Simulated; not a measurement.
Band offset of CsPbBr3/CsSnBr3 (001) on CsSnBr3 by the potential line-up, from a (001) superlattice of 4 unit cells of CsPbBr3 and 4 of CsSnBr3 (both in the cubic perovskite type), in-plane lattice that of CsSnBr3 strained by -3 %; the cell holds Cs8Br24Pb4Sn4 (CsPbBr3 and CsSnBr3 held in this type, which need not be the stable form; untilted and non-polar, as the cell's symmetry holds it, where a distortion can lie lower). Offsets are the edge of CsSnBr3 less that of CsPbBr3.

Methods: PBE (plane waves to 420 eV, PAW); HSE06 (plane waves to 420 eV, PAW). Geometries and values that name no level are of the first. Spin–orbit coupling is left out; it would lower the conduction edges strongly, and that of the lead compound more than that of the tin compound. Its k-point mesh 6×6×1, Fermi–Dirac width 0.01 eV. HSE06 ran on meshes of its own (4×4×3, 4×4×4); its edges and gaps are taken over the mesh and over extra points off it, mostly where PBE has its edges.

```tsv
quantity (eV)	CsPbBr3	CsSnBr3
valence edge over the bulk's mean potential (HSE06)	1.267	1.795
conduction edge over the same (HSE06)	2.922	2.382
```

In the superlattice the mean electrostatic potential energy in CsSnBr3 lies +0.445 eV against that in CsPbBr3 (PBE).

**Question.** Work out the offsets and the type of alignment.

**Answer.** Valence: 1.795 − (1.267) + (+0.445) = +0.973 eV. Conduction: 2.382 − (2.922) + (+0.445) = -0.095 eV. Without spin–orbit coupling the junction comes out as type I (straddling). The conduction offset is so small that the coupling, which lowers the conduction edge of CsPbBr3 more, can reverse its sign and make the junction type II (staggered).
